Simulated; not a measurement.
Adsorption energy and surface dipole of H2 on the (0001) surface of alpha quartz (every outer O closed by H; a constructed slab, bottom: O), one in a cell of 22 Å², started at the site 'top H #2', worked from the runs' numbers; total energies count from the potentials' own zero.

Host crystal: alpha quartz, with a band gap (PBE, scalar-relativistic without spin-orbit coupling).

These are PBE with D3(BJ) dispersion (plane waves to 420 eV, PAW) values and carry that method's errors.

Set-up: 23 atoms, 9.4 Å thick at the start with caps and adatoms under the adsorbate (thin: gaps and levels are the slab's own); mesh 5x5x1; 0.01 eV smearing; dipole correction on; 10 atoms held, the rest relaxed; no symmetry held; no spin, no spin-orbit, no U. At the end no host atom lies within bonding distance. In D3-corrected PBE it is, or lies within 0.03 eV of, the lowest of the starts that converged.

```json
[
 {"quantity": "slab with the adsorbate", "value": "-10103.067 eV"},
 {"quantity": "clean slab, same cell and mesh", "value": "-10071.235 eV"},
 {"quantity": "reference, H2(g)", "value": "-31.747 eV"},
 {"quantity": "area of the cell", "value": "21.83 Å²"},
 {"quantity": "change of the step from the bottom to the top vacuum level", "value": "-0.058 eV"}
]
```

### Question
What is the adsorption energy against this reference?

### Answer
E(slab + adsorbate) − E(slab) − E(reference) = -0.09 eV, so in this state the adsorbate is more stable than in the reference, at a coverage of 4.58 a nm².
